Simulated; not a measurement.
## Gaps of 9 crystals under hydrostatic pressure

Cells relaxed with PBEsol to the stress (compression positive), bands by PBEsol with spin-orbit coupling, rigid bands (plane waves, PAW). The ln V is that of the volume.

```
Crystal                  gap unloaded (eV)  tension (GPa)  ln V (%)  gap (eV)  compression (GPa)  ln V (%)  gap (eV)
-----------------------  -----------------  -------------  --------  --------  -----------------  --------  --------
CsSnI3 (Pm-3m)                       0.223          -2.00     16.09     0.322               2.00     -8.92     0.309
zincblende CdSe (F-43m)              0.364          -2.00      4.27     0.281               2.00     -3.52     0.431
zincblende InP (F-43m)               0.542          -2.00      3.23     0.369               2.00     -2.81     0.692
zincblende CdS (F-43m)               0.997          -2.00      3.54     0.925               2.00     -3.03     1.059
zincblende GaP (F-43m)               1.427          -2.00      2.49     1.470               2.00     -2.23     1.384
zincblende AlP (F-43m)               1.433          -2.00      2.41     1.480               2.00     -2.20     1.391
wurtzite GaN (P6_3mc)                1.875          -2.00      1.09     1.802               2.00     -1.04     1.942
wurtzite ZnS (P6_3mc)                2.136          -2.00      2.71     2.019               2.00     -2.42     2.241
zincblende BeS (F-43m)               2.877          -2.00      2.15     2.925               2.00     -1.97     2.831
```

Question: Work out the change of the gap per unit ln V on each side. Which crystal answers most strongly to tension, and does the size follow the gap?

Answer: 
| Crystal | tension (eV) | compression (eV) |
|---|---|---|
| CsSnI$_{3}$ (Pm-3m) | 0.6 | -1.0 |
| CdSe (F-43m) | -1.9 | -1.9 |
| InP (F-43m) | -5.4 | -5.3 |
| CdS (F-43m) | -2.0 | -2.0 |
| GaP (F-43m) | 1.7 | 1.9 |
| AlP (F-43m) | 2.0 | 1.9 |
| GaN (P6_3mc) | -6.7 | -6.4 |
| ZnS (P6_3mc) | -4.3 | -4.3 |
| BeS (F-43m) | 2.2 | 2.3 |

Strongest under tension, with those that 0.01 eV in the gaps can't tell from it: GaN (P6_3mc). The rank correlation of the size under tension with the unloaded gap is 0.55. Only in CsSnI3 do the two values differ in sign. Its gap should shrink on compression, so the rise there points to inverted bands: between the loads the gap most likely closes and reopens. Its two values then don't measure how fast the band edges move, and the rank correlation, which counts it as the weakest, is only rough.

Gaps are resolved to about 0.01 eV, and the values are means up to the load shown; the lowest valley can differ between crystals and loads. Every relaxation keeps its starting phase, so transitions and fracture can't show.

CdS and CdSe (F-43m) are not the forms stable at room temperature and pressure (those have space group No. 186); each is a metastable, high-pressure, high- or low-temperature or hypothetical form. ZnS (P6_3mc) is not the form stable at room temperature and pressure; it is a metastable, high-pressure, high- or low-temperature or hypothetical form. CsSnI3 (Pm-3m): a high-temperature phase held by its symmetry.
